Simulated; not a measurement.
Consider this model of amorphous Ti$_{20}$O$_{38}$.

```yaml
crystal:
  lattice:
    - [9.24607, -0.02388, -0.05133]
    - [-0.02398, 9.07642, -0.00997]
    - [-0.05137, -0.01007, 9.35241]
  atoms:
    - { symbol: Ti, position: [0.28311, 0.20718, 0.41511] }
    - { symbol: Ti, position: [0.46089, 0.88392, 0.80875] }
    - { symbol: Ti, position: [0.43389, 0.54252, 0.29168] }
    - { symbol: Ti, position: [0.15023, 0.83633, 0.94010] }
    - { symbol: Ti, position: [0.96790, 0.84577, 0.60235] }
    - { symbol: Ti, position: [0.17283, 0.42919, 0.02249] }
    - { symbol: Ti, position: [0.52596, 0.86124, 0.11375] }
    - { symbol: Ti, position: [0.06719, 0.00556, 0.29582] }
    - { symbol: Ti, position: [0.45288, 0.21144, 0.95255] }
    - { symbol: Ti, position: [0.54663, 0.50274, 0.77046] }
    - { symbol: Ti, position: [0.61445, 0.92019, 0.48711] }
    - { symbol: Ti, position: [0.77858, 0.73126, 0.89476] }
    - { symbol: Ti, position: [0.64648, 0.35426, 0.44598] }
    - { symbol: Ti, position: [0.92855, 0.15727, 0.99964] }
    - { symbol: Ti, position: [0.29222, 0.70011, 0.59107] }
    - { symbol: Ti, position: [0.82813, 0.35688, 0.72395] }
    - { symbol: Ti, position: [0.67655, 0.11385, 0.25160] }
    - { symbol: Ti, position: [0.93639, 0.36460, 0.32415] }
    - { symbol: Ti, position: [0.99597, 0.71404, 0.18488] }
    - { symbol: Ti, position: [0.14014, 0.17008, 0.73899] }
    - { symbol: O, position: [0.08472, 0.22351, 0.35530] }
    - { symbol: O, position: [0.03168, 0.33130, 0.74814] }
    - { symbol: O, position: [0.65362, 0.88767, 0.96716] }
    - { symbol: O, position: [0.45645, 0.85639, 0.58989] }
    - { symbol: O, position: [0.07311, 0.05245, 0.90714] }
    - { symbol: O, position: [0.98156, 0.84577, 0.37474] }
    - { symbol: O, position: [0.58307, 0.70547, 0.80106] }
    - { symbol: O, position: [0.09557, 0.69196, 0.58870] }
    - { symbol: O, position: [0.79619, 0.21152, 0.86595] }
    - { symbol: O, position: [0.62605, 0.89642, 0.29020] }
    - { symbol: O, position: [0.63770, 0.12257, 0.45862] }
    - { symbol: O, position: [0.27089, 0.02219, 0.34785] }
    - { symbol: O, position: [0.74894, 0.31451, 0.25740] }
    - { symbol: O, position: [0.36803, 0.54359, 0.68782] }
    - { symbol: O, position: [0.12391, 0.63501, 0.00959] }
    - { symbol: O, position: [0.00839, 0.32691, 0.08158] }
    - { symbol: O, position: [0.00337, 0.54386, 0.29659] }
    - { symbol: O, position: [0.48819, 0.08558, 0.80789] }
    - { symbol: O, position: [0.28164, 0.20344, 0.60750] }
    - { symbol: O, position: [0.35730, 0.88024, 0.99344] }
    - { symbol: O, position: [0.60266, 0.54448, 0.40476] }
    - { symbol: O, position: [0.52642, 0.39573, 0.93299] }
    - { symbol: O, position: [0.10386, 0.89252, 0.13371] }
    - { symbol: O, position: [0.03973, 0.03073, 0.62028] }
    - { symbol: O, position: [0.94376, 0.80561, 0.81503] }
    - { symbol: O, position: [0.62173, 0.35663, 0.65419] }
    - { symbol: O, position: [0.85410, 0.36198, 0.51453] }
    - { symbol: O, position: [0.29299, 0.43267, 0.16430] }
    - { symbol: O, position: [0.49657, 0.66678, 0.14819] }
    - { symbol: O, position: [0.44106, 0.32673, 0.36947] }
    - { symbol: O, position: [0.52173, 0.11320, 0.11926] }
    - { symbol: O, position: [0.26199, 0.26766, 0.91448] }
    - { symbol: O, position: [0.26261, 0.83333, 0.76419] }
    - { symbol: O, position: [0.76812, 0.84605, 0.57981] }
    - { symbol: O, position: [0.78374, 0.52896, 0.81094] }
    - { symbol: O, position: [0.87212, 0.06984, 0.17265] }
    - { symbol: O, position: [0.31814, 0.65431, 0.39813] }
    - { symbol: O, position: [0.83206, 0.69217, 0.08161] }
```

Computed with PBE, scalar-relativistic without spin-orbit coupling (plane waves to 420 eV, PAW). Neutral PBE cell, which sets geometry, pressure and energy: sampling: a 2×2×2 Γ-centred mesh; Fermi-Dirac width 0.01 eV; collinear spin, started from moments on atoms. The usual formal charges leave 4 electrons over, so the level spacing at the Fermi energy parts defect or band states and needn't be the band gap. In the spin-polarised cell the level spacing at the Fermi energy can part levels of unlike spin.

The cell was made by melting and quenching with the CHGNet potential and then relaxed with DFT. O atoms were pushed apart under 1.9 Å during the dynamics, to hinder bonds among them. The hot cell started wider than the set density and was brought back towards it in steps. It is the lowest in DFT energy of 2 quenches. It is a model cell: composition and starting density were chosen by hand, and all elements were melted together. No dispersion term was used. Its density started from a set value of 3.25 and ended at 3.31 g/cm³. The quench (nominally 480 K/ps over its main leg) was far faster than any real one, so the model tends to hold more defects than a real film. A cell of this size samples the disorder only roughly. Volume and shape were free in the relaxation.

### Question
Give the pressure, the energy against reference phases and the spacing of the highest filled and lowest empty levels.

### Answer

The pressure on a 2×2×2 Γ-centred mesh comes out as 0.05 GPa and the largest single Cartesian components of force and stress on that mesh (the relaxation ran on the zone centre alone) comes out as 0.21 eV/Å and 0.2 GPa. The energy relative to anatase TiO2 + Ti2O3 (R-3c) (lowest mix at this level among the phases computed, not always the ambient ones) comes out as 0.138 eV/atom, the level spacing at the Fermi energy on a 2×2×2 Γ-centred mesh (PBE) is within the smearing (under twice its width) and the net moment is 0.00 μB (unpaired spins of both signs, a broken-symmetry state).

### Question
At PBE and the zone centre, how localised are the states just below and above the Fermi level (participation number: the atoms over which a state spreads)?

### Answer
The highest filled state is spread over 18.9 atoms' worth, largest on Ti17, with weights by element (charge in smoothed Voronoi cells) Ti 0.78, O 0.22. The lowest empty state is spread over 15.7 atoms' worth, largest on Ti2, with weights by element (charge in smoothed Voronoi cells) Ti 0.80, O 0.20.

The spare electrons fill defect levels or the bottom of the conduction band, and on the 2×2×2 mesh the levels at the Fermi energy are partly filled. At the zone centre alone, the highest filled and lowest empty levels lie 0.18 eV apart.

Neighbours within Ti-Ti 3.12 Å, Ti-O 2.50 Å, O-O 1.58 Å count as bonded. Two cations that share two anions don't count as bonded, nor two that share one unless they lie closer than Ti-Ti 3.04 Å.

A PBE run started with 1 μB on atoms that lack a bond or may hold spare charge kept moments and lay lower, so the cell was relaxed again with them.
